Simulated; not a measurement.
Input and output of a self-consistent single point for TiTe₂ (P3m1, 3 atoms in the cell) (unnamed code).

Computed with LDA (PW92), default PAW files made with PBE (plane waves; the unnamed code).

```
TiTe2
1.0
    3.83568     0.00000     0.00000
   -1.91784     3.32180     0.00000
    0.00000     0.00000     6.73841
Ti Te
1 2
Direct
  0.00000   0.00000   0.00742
  0.66667   0.33333   0.74983
  0.33333   0.66667   0.25017
```

Reference input (self-consistent single point, DFT, LDA (PW92), plane waves, default PAW files made with PBE): basis.ecutwfc = 420 eV; kpoints.mp_grid.grid = 10 10 5; hamiltonian.xc = lda; hamiltonian.pseudopotentials = {kind: paw} (the program's default PAW files); scf.occupations.method = fermi_dirac; scf.occupations.width = 0.1 eV. This run's input differs from it in these lines:

Unnamed-code input:
```diff
@@ -12,3 +12,3 @@
 kpoints:
-  mp_grid: { grid: [10, 10, 5] }
+  mp_grid: { grid: [19, 19, 9] }
 hamiltonian:
@@ -17,3 +17,3 @@
 scf:
-  occupations: { method: fermi_dirac, width: 0.1 eV }
+  occupations: { method: tetrahedron }
 output:
```

Output, abridged:

```
SCF iter   1: F=—  HF=-16106.698175 eV  |F-HF|=—  |Δ(HF+E_count)|=         —  Δρ=6.47e-3  dr2=3.44e-2  ethr=1.77e-3  ⟨swp⟩=6.2  Hψ=39625  notcnv=0
all-band conjugate gradients solve this SCF's bands
preconditioner: auto → Kerker (q_TF=auto, 2.441 Å⁻¹)
SCF iter   2: F=—  HF=-16106.694881 eV  |F-HF|=—  |Δ(HF+E_count)|=   3.29e-3  Δρ=4.08e-3  dr2=2.35e-2  ethr=7.83e-5  ⟨swp⟩=3.0  Hψ=14413  notcnv=0  defer=241
SCF iter   3: F=—  HF=-16106.692439 eV  |F-HF|=—  |Δ(HF+E_count)|=   2.44e-3  Δρ=2.07e-3  dr2=1.71e-3  ethr=5.35e-5  ⟨swp⟩=2.1  Hψ=10459  notcnv=0  defer=241
   [... lines left out ...]
SCF iter   7: F=—  HF=-16106.692325 eV  |F-HF|=—  |Δ(HF+E_count)|=   2.27e-6  Δρ=2.11e-5  dr2=7.84e-7  ethr=6.05e-9  ⟨swp⟩=2.5  Hψ=16660  notcnv=0  defer=241
SCF iter   8: F=-16106.692326 eV  HF=-16106.692326 eV  |F-HF|=2.94e-8  |Δ(HF+E_count)|=   1.12e-6  Δρ=4.62e-6  dr2=4.34e-8  ethr=2.27e-10  ⟨swp⟩=4.8  Hψ=39050  notcnv=0
the band table was not solved further: it holds the bands as the self-consistency loop left them (on a frozen-density pass, as that pass's own solve left …
SCF 1 converged in 8 iterations: F = -16106.692326 eV  dr2 = 4.34e-8
Stability not checked (fill_not_monotonic)
Free energy (F): -16106.692326 eV
Internal energy: -16106.692326 eV  (E = F + TS)
E sigma→0 (E₀):  -16106.692326 eV
Entropy (-TS):   0.000000 eV (0.000 meV/atom)
Fermi energy:    8.955210 eV
--- Forces (eV/Å), atoms counted from 1 ---
  atom   1  Ti    -0.00000000     0.00000000    -0.40478051
  atom   2  Te    -0.00000000    -0.00000000     0.45313789
  atom   3  Te    -0.00000000     0.00000000    -0.04848578
--- Stress (GPa, compression-positive) ---
       -5.393926      -0.000000      -0.000000
       -0.000000      -5.393926       0.000000
       -0.000000       0.000000      -4.061519
  P = ⅓ Tr σ = -4.9498 GPa (-49.498 kbar)
  The stress holds the Pulay correction. Without it, at fixed plane waves, as pw.x and ABINIT print it: P = -4.9854 GPa
```

The run converged in 8 iterations. Against the reference run the free energy goes up by 9.2 meV/atom, the pressure stays at -4.95 GPa and the largest force moves little (0.460 to 0.453 eV/Å). Most of the rise in free energy comes from the reference's smearing, not from its coarser mesh: extrapolated to zero smearing, the reference's energy is -16106.696 eV, against -16106.692 eV here. Bands are partly filled in this metal, and with tetrahedron occupations the forces and stress then need not agree with the energy, so their small changes don't measure the convergence of the mesh alone.

The starting cell comes from a database of computed structures (which also holds hypothetical and non-ambient phases and stackings), without a prior relaxation at this level. Its lattice was rescaled by up to half a per cent. One atom was moved a little off its site on purpose. Spin polarisation is off, so a magnetic state, if there is one, cannot be reached. With a pressure of about -5 GPa the cell is away from its equilibrium volume at this level. The unnamed code's pressure includes its estimate of the finite-basis (Pulay) stress.

Cost on one core of a shared machine: roughly 60 s.
